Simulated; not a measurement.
Space group F-43m (No. 216); a = b = c = 5.9573 Å, α = β = γ = 90.00°

```
atom  site  symmetry       x       y       z
----  ----  --------  ------  ------  ------
Sb      4d      -43m  0.7500  0.7500  0.7500
Al      4a      -43m  0.0000  0.0000  0.0000
```
(The calculation used a cell of 2 atoms; values per cell refer to that cell.)

Dynamical quadrupoles are not included, which affects long acoustic waves in this non-centrosymmetric crystal. Spin-orbit coupling is not included. The pressure is 5 GPa. The structure is held there; whether it is the stable one at that pressure was not tested.

Task: What linear thermal expansion coefficient does quasi-harmonic lattice dynamics on the program, LDA functional, plane-wave PAW give at 650 K, and what isobaric heat capacity per mole of formula units and Grüneisen parameter?

Result: α = 1.4 × 10⁻⁶ K⁻¹; C_P = 48.7 J/(mol K); γ = 0.20. Whether this phase is the stable one at each condition was not tested.
